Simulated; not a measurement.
# tetragonal ZrO2 (0 0 1) on alpha cristobalite (0 0 1), 2 In on Zr sites and one O taken out at each interface, 2 anions of the cut taken off so that formal charges cancel (film strained to the substrate, faces as cut)

A periodic stack without vacuum, tetragonal ZrO2 (0 0 1) on alpha cristobalite (0 0 1), 2 In on Zr sites and one O taken out at each interface, 2 anions of the cut taken off so that formal charges cancel (film strained to the substrate, faces as cut): substrate slab Si8O14, film In4Zr6O20, surface cells [[0, 1], [-1, 0]] and [[-1, 1], [-1, -1]], film strained by -0.7 and -0.7 %, faces Si/Si and O/O as cut (like faces can put a slab off its formula).

The start was prepared with a machine-learned potential, and the result is one local minimum, with the in-plane cell held and forces under 0.04 eV/Å; the film can end far from its bulk form.

These are PBE (plane waves to 420 eV, PAW) values and carry that method's errors. Spin–orbit coupling is left out; the runs are not spin-polarised; PBE gaps are too small against experiment. Its k-point mesh 5×5×1, Fermi–Dirac width 0.05 eV.

| Property | Result |
|---|---|
| interface area | 25.8 Å² |
| period | 27.97 Å |
| gaps between the outermost planes at the two interfaces | 0.64 and 0.95 Å |
| O–Si contacts across the interfaces within 1.22 times the sum of covalent radii | 4, mean 1.65 Å |

```
CELL_PARAMETERS angstrom
      5.08303     0.00008     0.02463
     -0.00054     5.08108     0.16766
     -0.69566     0.97592    28.00994
ATOMIC_POSITIONS crystal
  Si 0.25168 0.35758 0.13941
  Si 0.72953 0.91275 0.01121
  Si 0.74360 0.38784 0.07503
  Si 0.25989 0.83323 0.20461
  O  0.34439 0.59380 0.17219
  O  0.49820 0.27635 0.10680
  O  0.62741 0.65660 0.04526
  O  0.99773 0.46629 0.10722
  O  0.16702 0.09391 0.17142
  O  0.85094 0.14979 0.04279
  Si 0.28379 0.24955 0.40029
  Si 0.76799 0.81472 0.27005
  Si 0.78000 0.29141 0.33542
  Si 0.23636 0.71341 0.46373
  O  0.37634 0.47499 0.43643
  O  0.53831 0.18594 0.36866
  O  0.68540 0.55602 0.30369
  O  0.03954 0.36644 0.36666
  O  0.01370 0.73593 0.23738
  O  0.18120 0.97516 0.42729
  O  0.51429 0.90936 0.23682
  O  0.85862 0.05795 0.30127
  In 0.74312 0.56424 0.54510
  In 0.25126 0.02201 0.55938
  Zr 0.78282 0.98530 0.65050
  Zr 0.25000 0.48900 0.63894
  O  0.97183 0.58995 0.48664
  O  0.47460 0.82002 0.61604
  O  0.97699 0.25958 0.60371
  O  0.44003 0.82618 0.50519
  O  0.97251 0.77150 0.59091
  O  0.42785 0.36917 0.57108
  Zr 0.79352 0.45857 0.73531
  Zr 0.26348 0.94726 0.74630
  Zr 0.73684 0.99710 0.83152
  Zr 0.20395 0.47955 0.84332
  O  0.56327 0.78211 0.71169
  O  0.05209 0.21720 0.70009
  O  0.45896 0.73208 0.80942
  O  0.02365 0.22197 0.79658
  O  0.04784 0.72095 0.68581
  O  0.56831 0.30772 0.67167
  O  0.97623 0.72133 0.78056
  O  0.53126 0.21872 0.77050
  In 0.73891 0.46065 0.93256
  In 0.23118 0.95180 0.92786
  O  0.95668 0.20881 0.89500
  O  0.93560 0.76534 0.97657
  O  0.92563 0.71100 0.87414
  O  0.45131 0.16711 0.86808
  O  0.51568 0.08497 0.97713
  O  0.37458 0.58982 0.91377
```
